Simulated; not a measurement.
An input (plane-wave PAW DFT at the HSE06 level (420 eV), no spin-orbit coupling):

Input:
```yaml
crystal:
  lattice:
    - [3.7423978232, 0, 0]
    - [-1.8711989116, 3.241011586, 0]
    - [0, 0, 12.8475128146]
  atoms:
    - { symbol: Se, position: [0, 0, 0.1335354223] }
    - { symbol: Zr, position: [0.6666666667, 0.3333333333, 0.2574720173] }
    - { symbol: Se, position: [0.3333333333, 0.6666666667, 0.3817544133] }
    - { symbol: Se, position: [0.6666666667, 0.3333333333, 0.6182455867] }
    - { symbol: Zr, position: [0.3333333333, 0.6666666667, 0.7425279827] }
    - { symbol: Se, position: [0, 0, 0.8664645777] }
basis: { ecutwfc: 420, ecutrho_ratio: 4, xc_grid: 2, fft_grid_basis: typed }
kpoints: { mp_grid: { grid: [6, 6, 2] } }
hamiltonian:
  xc: hse06
  dispersion: none
  pseudopotentials: { kind: paw }
scf: { occupations: { method: fermi_dirac, width: 0.01 } }
output: { eigenvalues: true, eigenstates: { kpoints: [[0, 0, 0.5], [0.5, 0, 0], [0, 0, 0], [0.5, 0, 0.5]] } }
```

**Question.** Which set-up lines will the program print for symmetry, k-points, plane waves at Γ and bands?

**Answer.** Space group P-3m1 (ITA 164) with 12 operations, k-points 14 of 72, 3067 plane waves at Γ, 53 bands.

Some levels are single points on a geometry relaxed with another level. HSE06 gaps are upper bounds (no full band path). Each relaxation kept the symmetry of its starting cell; stability was not tested.
